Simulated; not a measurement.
# rock-salt MgO: the defect C on the O site

All values below come from PBE, PAW (plane waves to 420 eV). Cell: 64 sites, 2×2×2; final energies on a 2×2×2 shifted mesh. Site at the start: the O site. Charged cells carry a point-charge image correction with potential alignment at far atoms. Dielectric constants: PBE linear response of the host. Host gap at this level: 4.46 eV. Finite-size and sampling errors can reach tenths of an eV here. PBE underestimates the host's gap, which shifts levels and can delocalise carriers. Spin–orbit coupling is left out. Each state is the lowest found from its start.

Formation energies E_f are given with the Fermi level at the valence-band maximum. Chemical conditions: O-rich (Δμ(O) = 0.00 eV, Δμ(C) = -4.05 eV, bounded by CO2 (Pa-3); only phases computed here count, gases as isolated molecules at 0 K). Reference phases: C: graphite, O: O2 molecule in a box.

| charge | moment (μB) | point group | largest move off a lattice site (Å) | image correction with alignment (eV) | E_f, O-rich (eV) | above the lowest spin state (eV) |
|---|---|---|---|---|---|---|
| +1 | 3.0 | Oh | 0.12 | 0.20 | 12.34 | 0.00 |
| 0 | 2.0 | near Oh | 0.08 | 0.00 | 13.77 | 0.00 |
| 0† | not spin-polarised | – | 0.06 | 0.00 | 14.52 | 0.75 |
| −1 | 1.0 | near Oh | 0.09 | 0.20 | 16.23 | 0.00 |
| −2 | not spin-polarised | Oh | 0.10 | 0.80 | 19.61 | 0.00 |

† A higher spin state that isn't settled.

Point groups are those of the whole cell at tolerances of 0.03 and 0.1 Å ("near" where only the looser one holds); none is given for unsettled states.

Starting moments that weren't kept: charge +1 began with 1 μB and ended with 3.0.

Transition levels above the valence-band maximum: ε(+1/0) = 1.43 eV; ε(0/−1) = 2.46 eV; ε(−1/−2) = 3.38 eV. On the lower envelope of the bound states, inside the gap: (+1/0) at 1.43 eV; (0/−1) at 2.46 eV; (−1/−2) at 3.38 eV.

All states together cost about 80 core-minutes (a rough figure).
